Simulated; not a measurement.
# (MgSe)2/(CdS)2 rock salt (001) superlattice on MgSe (CdS held in this type, which need not be the stable form)

A (001) superlattice of 2 layers of MgSe and 2 of CdS (both in the rock salt type), in-plane lattice that of MgSe; the cell holds Mg2Se2Cd2S2 (CdS held in this type, which need not be the stable form).

Computed with PBE (plane waves to 420 eV, PAW). Scalar-relativistic, without spin–orbit coupling; PBE gaps are too small against experiment. Its k-point mesh 8×8×3, Fermi–Dirac width 0.01 eV.

```
Item                                                                  Value
------------------------------------------------------------------  -------
period                                                              11.00 Å
in-plane lattice vector                                             3.895 Å
PBE gap of the superlattice over the mesh and listed points off it  0.83 eV
```

```xyz
8
Lattice="3.8945 0.0000 0.0000 0.0000 3.8945 0.0000 0.0000 0.0000 10.9965" Properties=species:S:1:pos:R:3 pbc="T T T"
Mg     0.0000     0.0000    -0.0839
Se     1.9473     1.9473     0.0281
Mg     1.9473     1.9473     2.8331
Se     0.0000     0.0000     2.7210
Cd     0.0000     0.0000     5.5312
S      1.9473     1.9473     5.4773
Cd     1.9473     1.9473     8.2144
S      0.0000     0.0000     8.2683
```
